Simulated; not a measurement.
## InP: uniaxial stress, 5 GPa compression along z

Take InP in the zinc blende structure (space group F-43m, No. 216; a = 5.907 Å) as the base. Axes: x, y, z lie along the cube axes.

Perturbation: uniaxial stress, 5 GPa compression along z; all other stress components relax to zero.

Calculations: r2SCAN, without spin-orbit coupling. k-mesh 10×10×10 (Γ-centred); smearing 0.05 eV (Fermi–Dirac).

The volume per atom drops by 0.85 Å³, from 25.76 Å³ to 24.91 Å³ and the space group becomes I-4m2 (No. 119) (base: F-43m (No. 216)). The shortest interatomic distance falls by 0.014 Å, from 2.558 Å to 2.544 Å and the energy rises by 55 meV/atom. The band gap decreases by 0.31 eV to 0.72 eV and the gap character remains direct at Γ. The electron mass goes from 0.074 mₑ (at Γ) to 0.061 mₑ along z, 0.085 mₑ across (at Γ) and the hole mass amounts to 0.061 mₑ along z, 0.42 mₑ across (at Γ). The valence-band top at Γ (three highest levels, from the VBM) changes from 0.00, 0.00, 0.00 eV to 0.00, -0.63, -0.63 eV and the strain response (xx, yy, zz) is (+4.51, +4.51, −11.48) %.

Final structure:

```yaml
crystal:
  lattice:
    - [0.00000, 3.08660, 2.61458]
    - [3.08660, 0.00000, 2.61458]
    - [3.08660, 3.08660, 0.00000]
  atoms:
    - { symbol: P, position: [0.75000, 0.75000, 0.75000] }
    - { symbol: In, position: [0.00000, 0.00000, 0.00000] }
```

Effective masses come from finite differences of ±0.01 Å⁻¹. Beyond what the load breaks, stability against distortions was not tested. k-point labels follow each cell's own Brillouin zone.
